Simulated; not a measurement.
**A computed series for Ba: response to strain**

Consider Ba in the bcc (W type) structure (space group Im-3m, No. 229; a = 5.0241 Å; relaxed with 0.1 eV smearing). Axes: x, y, z lie along the cube axes.

Strains are applied to the cell and any free atomic positions relax.

Levels (PAW): PBE (420 eV, spin-orbit coupling left out); PBEsol (420 eV, no spin-orbit coupling).

The base cell above is that of PBE; each level relaxes its own structures.

Notes on the quantities. energy relative to the base: free energy F.

| case | energy relative to the base, PBE | energy relative to the base, PBEsol |
|---|---|---|
| isotropic strain −5.22 % | +46 meV/atom | +44 meV/atom |
| isotropic strain +0.99 % | +1.5 meV/atom | +1.4 meV/atom |
| uniaxial strain ε_yy = −1.96 % | +0.9 meV/atom | +0.9 meV/atom |
| strain tensor (xx, yy, zz, yz, xz, xy) = (+1.24, +0.83, −0.69, −1.69, −0.49, +0.95) % | +3.5 meV/atom | +3.6 meV/atom |
| tensor shear ε_xy = −0.71 % | +0.4 meV/atom | +0.4 meV/atom |
| tensor shear ε_xy = +0.97 % | +0.8 meV/atom | +0.8 meV/atom |

The two levels differ by at most about 1.8 meV/atom. They put the cases in the same order.

Stability against distortions was not tested. The base started in Cmcm and relaxed to Im-3m at this level.
